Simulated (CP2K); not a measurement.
Worked example: self-consistent single point of Br (Cm, 4 atoms in the cell) in CP2K.

Computed with PBE, GAPW, pob-TZVP-rev2 basis, all electrons, non-relativistic in CP2K.

The change in words: lattice scaled by 0.98; METHOD: GPW → GAPW; ADDED_MOS: 6 → 23; Br/BASIS_SET: DZVP-MOLOPT-SR-GTH-q7 → pob-TZVP-rev2; Br/POTENTIAL: GTH-PBE-q7 → ALL. Reference geometry:
```
CELL_PARAMETERS angstrom
      4.00539     0.00000     0.00000
     -1.51497     3.70783     0.00000
      0.00000     0.00000     8.69384
ATOMIC_POSITIONS crystal
  Br 0.86100 0.86100 0.89475
  Br 0.63900 0.63900 0.38900
  Br 0.36100 0.36100 0.61100
  Br 0.13900 0.13900 0.11100
```

Reference input (self-consistent single point, DFT PBE, GPW, DZVP-MOLOPT-SR-GTH basis, GTH-PBE potentials (GTH_POTENTIALS)): CUTOFF = 400 Ry; REL_CUTOFF = 60 Ry; SMEAR/METHOD = FERMI_DIRAC; ELECTRONIC_TEMPERATURE = 232.09 K; KPOINTS/SCHEME = MONKHORST-PACK 3 3 1; XC_FUNCTIONAL = PBE; Br/BASIS_SET = DZVP-MOLOPT-SR-GTH-q7; Br/POTENTIAL = GTH-PBE-q7; METHOD = GPW; EPS_DEFAULT = 1e-10; NGRIDS = 5; SCF_GUESS = ATOMIC. This run's input differs from it in these lines:

```diff
@@ -9,6 +9,6 @@
   &DFT
-    BASIS_SET_FILE_NAME BASIS_MOLOPT
-    POTENTIAL_FILE_NAME GTH_POTENTIALS
+    BASIS_SET_FILE_NAME BASIS_pob
+    POTENTIAL_FILE_NAME POTENTIAL
     &QS
-      METHOD GPW
+      METHOD GAPW
       EPS_DEFAULT 1E-10
@@ -24,3 +24,3 @@
       MAX_SCF 100
-      ADDED_MOS 6
+      ADDED_MOS 23
       &DIAGONALIZATION
@@ -63,4 +63,4 @@
     &CELL
-      ABC 4.00538800 4.00538745 8.69384000
-      ALPHA_BETA_GAMMA 90.00000000 90.00000000 112.22430884
+      ABC 3.92528000 3.92527946 8.51996300
+      ALPHA_BETA_GAMMA 90.00000000 90.00000000 112.22431721
       PERIODIC XYZ
@@ -75,4 +75,4 @@
     &KIND Br
-      BASIS_SET DZVP-MOLOPT-SR-GTH-q7
-      POTENTIAL GTH-PBE-q7
+      BASIS_SET pob-TZVP-rev2
+      POTENTIAL ALL
     &END KIND
```

Output, abridged:

```
 SCF WAVEFUNCTION OPTIMIZATION

  Step     Update method      Time    Convergence         Total energy    Change
     1 NoMix/Diag. 0.20E+00      -     2.66963901    -10295.4012031742 -1.03E+04
     2 Broy./Diag. 0.20E+00      -     0.01750690    -10295.6087746347 -2.08E-01
     3 Broy./Diag. 0.20E+00      -     0.02795660    -10295.4379244884  1.71E-01
     4 Broy./Diag. 0.20E+00      -     0.01439311    -10294.8286058049  6.09E-01
     5 Broy./Diag. 0.20E+00      -     0.01716490    -10294.9645987643 -1.36E-01
     6 Broy./Diag. 0.20E+00      -     0.01056634    -10294.8066470178  1.58E-01
   [... 90 lines left out ...]
    97 Broy./Diag. 0.20E+00      -     0.00015718    -10294.9542510860  4.66E-06
    98 Broy./Diag. 0.20E+00      -     0.00015759    -10294.9542556591 -4.57E-06
    99 Broy./Diag. 0.20E+00      -     0.00015804    -10294.9542514099  4.25E-06
   100 Broy./Diag. 0.20E+00      -     0.00015847    -10294.9542556510 -4.24E-06
  Leaving inner SCF loop after reaching   100 steps.

  Overlap energy of the core charge distribution:               0.00000159444008
  Self energy of the core charge distribution:              -2764.52895938400616
  Core Hamiltonian energy:                                  -8297.91662178800652
  Hartree energy:                                             278.27566964121655
   [... lines left out ...]
  Fermi energy:                                                 0.13586481053743
  Total energy:                                            -10294.95425565101868
   [... lines left out ...]
 *  /   \                                                                      *
 * [ABORT]                                                                     *
 *  \___/     SCF run NOT converged. To continue the calculation regardless,   *
 *    |             please set the keyword IGNORE_CONVERGENCE_FAILURE.         *
 *  O/|                                                                        *
 * /| |                                                                        *
 * / \                                                            qs_scf.F:702 *
 *******************************************************************************

 ===== Routine Calling Stack =====

            4 scf_env_do_scf
            3 qs_energies
            2 qs_forces
            1 CP2K
Abort(1) on node 0 (rank 0 in comm 0): application called MPI_Abort(MPI_COMM_WORLD, 1) - process 0
```

The run ended unconverged after 100 iterations. 

The starting cell has typed, rounded lattice constants, without a prior relaxation at this level. Its lattice was rescaled by up to half a per cent. One atom was moved a little off its site on purpose. For this run, on top of that: lattice scaled by 0.98. Values carry the incompleteness of an atom-centred basis.

Cost on one core of a shared machine: roughly 4 min.
